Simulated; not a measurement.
Amorphous Al$_{28}$O$_{43}$Zn

It comes from a melt-quench run on a machine-learned potential (CHGNet), relaxed afterwards by DFT. O atoms were pushed apart under 1.9 Å during the dynamics, to hinder bonds among them. The hot cell started wider than the set density and was brought back towards it in steps. It is the lowest in DFT energy of 2 quenches. It is a model cell: composition and starting density were chosen by hand, and all elements were melted together. No dispersion term was used. Cycles of charging and discharging annealed it further.

Methods: PBE, scalar-relativistic without spin-orbit coupling; r2SCAN, scalar-relativistic without spin-orbit coupling; HSE06, scalar-relativistic without spin-orbit coupling. Geometry, pressure, stress and energy are those of the PBE run. Its sampling: a 2×2×2 Γ-centred mesh; Fermi-Dirac width 0.02 eV; no spin polarisation. Other functionals are single points at the zone centre (r2SCAN at 500 eV; exact exchange cut at the cell's faces), free to take moments where seeds were set. At PBE the levels at the filled edge of the gap are localised (band-tail or defect states), and the nearest spread-out levels lie 3.6 eV apart at the zone centre.

| Quantity | Result |
|---|---|
| Number of atoms in the cell | 72 |
| Density (held, not predicted) | 3.17 g/cm³ |
| Volume per atom | 10.96 Å³ |
| Pressure on a 2×2×2 Γ-centred mesh | 2.45 GPa |
| Largest force and stress component on that mesh (the relaxation ran on the zone centre alone) | 0.04 eV/Å and 7.4 GPa |
| Energy relative to corundum + Al2ZnO4 (Fd-3m) (lowest mix at this level among the phases computed, not always the ambient ones) | 156 meV/atom |
| Level gap on a 2×2×2 Γ-centred mesh (PBE) | 3.29 eV |
| Level gap at the zone centre (PBE) | 3.28 eV |
| Level gap at the zone centre (r2SCAN) | 3.86 eV |
| Level gap at the zone centre (HSE06) | 4.98 eV |

Neighbours within Al-Al 2.66 Å, Al-O 2.32 Å, Al-Zn 2.67 Å, O-O 1.58 Å, O-Zn 2.26 Å, Zn-Zn 2.68 Å count as bonded. Two cations that share two anions don't count as bonded, nor two that share one unless they lie closer than Al-Al 2.59 Å, Al-Zn 2.60 Å, Zn-Zn 2.61 Å.

Mean coordination of Al by anions: 4.68 (11 with 4, 15 with 5, 2 with 6)
Mean coordination of O: 3.16 (36 with 3, 7 with 4)
Mean coordination of Zn by anions: 5.00 (1 with 5)
Mean Al-O bond: 1.851 Å (spread 0.097 Å, 131 counted)
Mean O-Zn bond: 2.076 Å (spread 0.033 Å, 5 counted)

Its density started from a set value of 3.17 g/cm³. Cooling (nominally 280 K/ps over its main leg) ran many orders faster than in experiment, which tends to leave more defects and strain. A cell of this size samples the disorder only roughly. The volume was held where the preparation left it, at a PBE pressure of 2.5 GPa. Stress components on the final sampling reach 7.4 GPa. Cycles of charging lowered its energy after that relaxation.
